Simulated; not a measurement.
(MgTe)4/(HgTe)5 zinc blende (111) superlattice on MgTe (MgTe held in this type, which need not be the stable form), space group P3m1.

The geometry comes from a PBE relaxation.

```
CELL_PARAMETERS angstrom
      4.60327     0.00000     0.00000
     -2.30163     3.98654     0.00000
      0.00000     0.00000    34.50988
ATOMIC_POSITIONS crystal
  Mg 0.00000 0.00000 0.99913
  Te 0.00000 0.00000 0.08102
  Mg 0.33333 0.66667 0.10818
  Te 0.33333 0.66667 0.18994
  Mg 0.66667 0.33333 0.21707
  Te 0.66667 0.33333 0.29886
  Mg 0.00000 0.00000 0.32577
  Te 0.00000 0.00000 0.40767
  Hg 0.33333 0.66667 0.43742
  Te 0.33333 0.66667 0.52031
  Hg 0.66667 0.33333 0.55013
  Te 0.66667 0.33333 0.63321
  Hg 0.00000 0.00000 0.66318
  Te 0.00000 0.00000 0.74623
  Hg 0.33333 0.66667 0.77623
  Te 0.33333 0.66667 0.85924
  Hg 0.66667 0.33333 0.88925
  Te 0.66667 0.33333 0.97262
```

The numbers are results of HSE06 (plane waves to 420 eV, PAW), not measurements. Scalar-relativistic, without spin–orbit coupling; with elements this heavy it can move edges by tenths of an eV. Its k-point mesh 6×6×1, Fermi–Dirac width 0.01 eV. HSE06 ran on meshes of its own (6×6×1); its edges and gaps are taken over the mesh and over extra points off it, mostly where PBE has its edges.

Task: List the levels next to the gap at (0.000, 0.000, 0.500) of this cell's own (folded) zone, from the top of the valence band (the table ends after a fixed count of bands, which can cut a degenerate set).

Result: 
| band | E − E_v (eV) |
|---|---|
| v4 | -0.183 |
| v3 | -0.183 |
| v2 | 0.000 |
| v1 | 0.000 |
| c1 | 0.469 |
| c2 | 1.151 |
| c3 | 1.599 |
| c4 | 1.707 |
